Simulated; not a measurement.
```
CELL_PARAMETERS angstrom
      2.74884     0.00000     0.00000
     -1.37442     2.38057     0.00000
      0.00000     0.00000    31.21221
ATOMIC_POSITIONS crystal
  Ir 0.00000 0.00000 0.99990
  Ir 0.33333 0.66667 0.07162
  Ir 0.00000 0.00000 0.14286
  Ir 0.33333 0.66667 0.21409
  Ir 0.00000 0.00000 0.28581
  Ir 0.33333 0.66667 0.35730
  Ir 0.66667 0.33333 0.42842
  Ir 0.00000 0.00000 0.49990
  Ir 0.66667 0.33333 0.57162
  Ir 0.00000 0.00000 0.64286
  Ir 0.66667 0.33333 0.71409
  Ir 0.00000 0.00000 0.78581
  Ir 0.66667 0.33333 0.85730
  Ir 0.33333 0.66667 0.92842
```

Method: PBE (plane waves to 420 eV, PAW). No spin–orbit coupling. Its k-point mesh 27×27×3, Fermi–Dirac width 0.1 eV.

Problem. This stack holds a planar fault. Which, and at what energy?

Solution. 2 × I2 fault in 2H of Ir (in a parent form that need not be the stable one), layers hhhhhcchhhhhcc; about -345 mJ/m² each.
